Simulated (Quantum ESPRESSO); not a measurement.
Effort and miss along a sweep of K_POINTS: ZnSiP2 (I-42d, 8 atoms in the cell)

Cell: a = 6.5380 Å, b = 6.5380 Å, c = 6.5380 Å, α = 130.65°, β = 130.65°, γ = 72.37°.

Method of the run: PBE, PSlibrary ultrasoft (PBE) pseudopotentials (plane waves; Quantum ESPRESSO).

Base settings: ecutwfc = 50 Ry; ecutrho = 300 Ry; occupations = smearing; smearing = gauss; degauss = 0.00147 Ry; K_POINTS = automatic 4 4 4 0 0 0; conv_thr = 1e-10 Ry.

Misses are taken against the tightest run, automatic 11 11 11 0 0 0, which need not be fully converged itself. The energy is the free energy per atom.

The count of work is k-points × plane waves × bands × iterations; it is no time, and leaves out set-up, grids and terms that scale otherwise. Core times come from one kind of shared machine and are given to one figure; runs under 30 s give none.

The starting cell has typed, rounded lattice constants, without a prior relaxation at this level. Its lattice was rescaled by a random factor within 2.5 % of one.

The runs (K_POINTS): automatic 1 1 1 0 0 0 | automatic 2 2 2 0 0 0 | automatic 3 3 3 0 0 0 | automatic 4 4 4 0 0 0 | automatic 5 5 5 0 0 0 | automatic 6 6 6 0 0 0 | automatic 8 8 8 0 0 0 | automatic 10 10 10 0 0 0 | automatic 11 11 11 0 0 0.

Which is the coarsest setting among those run that, with all tighter ones, holds the energy within 20 meV/atom of the reference, and what does it save?

automatic 3 3 3 0 0 0, off by 4.9 meV/atom; it needs 0.048 of the reference's count of work and about 0.08 of the reference's time.

Which is the coarsest setting among those run that, with all tighter ones, holds the energy within 1 meV/atom of the reference, and what does it save?

automatic 4 4 4 0 0 0, off by 0.58 meV/atom; it needs 0.10 of the reference's count of work and about 0.1 of the reference's time.

What does the step from automatic 2 2 2 0 0 0 to automatic 5 5 5 0 0 0 buy?

It takes the miss in the energy from 39 to 0.12 meV/atom, for 4.2 times the count of work and roughly 2 times the time.

```tsv
K_POINTS	energy less reference (meV/atom)	pressure less reference (GPa)	largest difference in the force on any atom (eV/Å)	count of work / reference	core time / reference (rough)
automatic 1 1 1 0 0 0	289.39	-1.33	0.429	0.0094	0.06
automatic 2 2 2 0 0 0	38.66	0.04	0.024	0.040	0.09
automatic 3 3 3 0 0 0	4.92	-0.01	0.011	0.048	0.08
automatic 4 4 4 0 0 0	0.58	-0.01	0.005	0.10	0.1
automatic 5 5 5 0 0 0	0.12	0.00	0.001	0.17	0.2
automatic 6 6 6 0 0 0	0.03	0.00	0.000	0.28	0.3
automatic 8 8 8 0 0 0	0.00	0.00	0.000	0.47	0.5
automatic 10 10 10 0 0 0	0.00	0.00	0.000	0.81	0.7
automatic 11 11 11 0 0 0	0.00	0.00	0.000	1.0	1
```
